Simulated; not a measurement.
## CuI under a change: x(Ag) = 0.75, 8 atoms, Pmm2

The reference is CuI in the zinc blende structure (space group F-43m, No. 216; a = 6.0230 Å).

The other end (x = 1) is AgI in the zinc blende structure (space group F-43m, No. 216): 35.55 Å³/atom, gap 1.82 eV.

The change: a fraction x = 0.75 of the Cu sites is given to Ag, ordered in a cell of 8 atoms (starting symmetry Pmm2) and fully relaxed.

Method: r2SCAN, PAW, 500 eV (no spin-orbit coupling). Settings: 7×4×5 k-points, 0.05 eV Fermi–Dirac smearing, for the changed cell.

The volume per atom goes up by 5.93 Å³ to 33.24 Å³ and the density falls by 0.20 g/cm³, from 5.79 g/cm³ to 5.59 g/cm³. The shortest interatomic distance increases by 0.009 Å to 2.617 Å and the band gap drops by 0.154 eV (1.67 eV → 1.51 eV). The gap character (in this cell's own zone, which can be folded) is still direct at Γ and the electron mass goes from 0.18 mₑ (at Γ) to 0.20 mₑ along a, 0.19 mₑ along b, 0.19 mₑ along c (at Γ). The valence-band top at Γ (three highest levels, from the VBM) changes from 0.00, 0.00, 0.00 eV to 0.00, -0.02, -0.03 eV and the mixing energy is +6 meV/atom. The deviation of the volume from the linear (Vegard-type) interpolation amounts to -0.7 % and the bowing parameter b of this ordering, from Eg = [1−x] Eg[0] + x Eg[1] − b x [1−x], comes out as 1.4 eV. The mean first-shell distances is Cu–I 2.630 Å (end compound 2.608 Å), Ag–I 2.843 Å (end compound 2.848 Å).

Final structure:

```
CuAg3I4
1.0
    4.48830     0.00000     0.00000
    0.00000     9.10871     0.00000
    0.00000     0.00000     6.50498
I Ag Cu
4 3 1
Cartesian
  2.24415   6.97679   4.77294
  0.00000   4.55435   1.53300
  2.24415   2.13192   4.77294
  0.00000   0.00000   1.86069
  0.00000   6.95752   0.01518
  2.24415   4.55435   3.28936
  0.00000   2.15119   0.01518
  2.24415   0.00000   3.25563
```

These are small ordered cells, not random alloys; other orderings at the same x differ. Spin-orbit coupling, missing from the scalar runs, can matter with I. Effective masses come from finite differences of ±0.01 Å⁻¹. No phonon test of stability was made. The final runs are not spin-polarised. k-point labels follow each cell's own Brillouin zone.
